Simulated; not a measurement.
A 97-atom cell of Al on the Zr site + 1 H in monoclinic ZrO2, charge 0, off equilibrium (a step of a relaxation). Level of theory: PBE, PAW (plane waves to 420 eV). 2×2×2 shifted k-points, no spin polarisation. The relaxation began from host sites, with small random moves. Other starts of this defect can end lower.

```
97
Lattice="10.379 0.000 -0.006 0.000 10.484 0.000 -1.801 0.000 10.606" Properties=species:S:1:pos:R:3 pbc="T T T"
Al     1.246     0.195     1.162
Zr     0.744     2.374     3.796
Zr     3.446     2.867     1.562
Zr     3.045     5.020     4.183
O     -0.388     0.869     4.523
O     -0.038     1.708     1.861
O      1.457     3.897     5.164
O      1.917     3.968     2.527
O      2.354     1.297     2.728
O      2.872     1.362     0.165
O      4.276     3.535     3.443
O      4.726     4.329     0.794
Zr     0.346     0.222     6.417
Zr    -0.134     2.347     9.036
Zr     2.596     2.858     6.843
Zr     2.147     5.008     9.498
O     -1.337     0.907     9.870
O     -0.879     1.719     7.161
O      0.569     3.896    10.480
O      1.006     3.960     7.823
O      1.482     1.278     8.089
O      1.921     1.339     5.427
O      3.368     3.523     8.747
O      3.819     4.329     6.087
Zr     1.244     5.472     1.104
Zr     0.800     7.635     3.767
Zr     3.549     8.109     1.560
Zr     2.994    10.276     4.171
O     -0.425     6.145     4.504
O      0.020     6.946     1.850
O      1.458     9.131     5.167
O      1.951     9.224     2.563
O      2.384     6.514     2.784
O      2.828     6.580     0.134
O      4.260     8.777     3.448
O      4.710     9.592     0.736
Zr     0.333     5.470     6.412
Zr    -0.114     7.641     9.067
Zr     2.605     8.088     6.840
Zr     2.182    10.268     9.536
O     -1.332     6.157     9.804
O     -0.880     6.950     7.151
O      0.589     9.150    10.527
O      1.006     9.207     7.816
O      1.476     6.521     8.091
O      1.920     6.589     5.425
O      3.372     8.781     8.747
O      3.809     9.575     6.090
Zr     6.424     0.233     1.114
Zr     5.977     2.395     3.755
Zr     8.713     2.798     1.545
Zr     8.229     5.013     4.178
O      4.752     0.913     4.505
O      5.208     1.715     1.860
O      6.649     3.904     5.171
O      7.102     3.972     2.509
O      7.567     1.274     2.768
O      7.993     1.341     0.070
O      9.448     3.532     3.438
O      9.915     4.333     0.786
Zr     5.539     0.231     6.416
Zr     5.085     2.386     9.058
Zr     7.783     2.852     6.827
Zr     7.331     5.019     9.490
O      3.867     0.904     9.810
O      4.316     1.706     7.162
O      5.754     3.894    10.463
O      6.205     3.975     7.818
O      6.665     1.283     8.083
O      7.124     1.348     5.425
O      8.550     3.531     8.737
O      9.003     4.324     6.095
Zr     6.428     5.474     1.118
Zr     5.979     7.626     3.756
Zr     8.690     8.110     1.475
Zr     8.240    10.249     4.190
O      4.769     6.149     4.507
O      5.217     6.951     1.860
O      6.655     9.140     5.176
O      7.095     9.210     2.523
O      7.560     6.514     2.783
O      8.014     6.596     0.125
O      9.432     8.824     3.461
O      9.944     9.546     0.751
Zr     5.532     5.477     6.420
Zr     5.082     7.634     9.055
Zr     7.793     8.098     6.833
Zr     7.396    10.249     9.479
O      3.854     6.155     9.802
O      4.312     6.960     7.152
O      5.750     9.146    10.467
O      6.194     9.210     7.815
O      6.661     6.521     8.074
O      7.113     6.589     5.436
O      8.540     8.732     8.784
O      9.009     9.564     6.093
H      2.140    -0.832     0.568
```

Which atoms (counted from 1) feel the largest forces, and how much energy is released by the end of this relaxation?


```json
[
 {"atom": "O43", "Fx": "1.67", "Fy": "-4.95", "Fz": "-6.32", "size (eV/Å)": "8.20"},
 {"atom": "Al1", "Fx": "-5.26", "Fy": "5.73", "Fz": "2.44", "size (eV/Å)": "8.15"},
 {"atom": "H97", "Fx": "-0.14", "Fy": "1.78", "Fz": "4.63", "size (eV/Å)": "4.96"},
 {"atom": "Zr40", "Fx": "1.16", "Fy": "1.80", "Fz": "-1.92", "size (eV/Å)": "2.88"},
 {"atom": "O32", "Fx": "-0.56", "Fy": "0.79", "Fz": "-2.20", "size (eV/Å)": "2.40"},
 {"atom": "Zr27", "Fx": "0.84", "Fy": "-1.67", "Fz": "1.47", "size (eV/Å)": "2.38"}
]
```
Relaxation lowers the energy by 4.04 eV.
